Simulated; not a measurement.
Take PbTe in the rock salt structure (space group Fm-3m, No. 225; a = 6.442 Å) as the base. Axes: x, y, z lie along the cube axes.

Level of theory: PBEsol (plane waves to 420 eV, PAW, without spin-orbit coupling), earlier PAW set.

Free-standing slabs (2 atom(s) a layer) normal to the z axis with 15 Å of vacuum; in-plane cell held at bulk.

One change was made to it. Results:

```tsv
quantity	base	after
band gap	0.65 eV	1.05 eV
gap character	–	direct at k = (0, 0.429, 0) in the run's primitive reciprocal basis
shortest interatomic distance	3.221 Å	3.036 Å
```

Q: Which of these changes matches the shifts?
(A) 4 layers
(B) 6 layers
(C) 1 layer

A: A, 4 layers. For comparison, the band gap in the other runs: 6 layers gives 0.94 eV; 1 layer, kept flat by symmetry and so not free to buckle, gives 0.35 eV.

Spin-orbit coupling, missing from the scalar runs, can matter with Pb and Te. Stability against distortions was not tested. Labels are those of the standard path for the cell's own space group.

The program is a quantum-chemistry and plane-wave code.
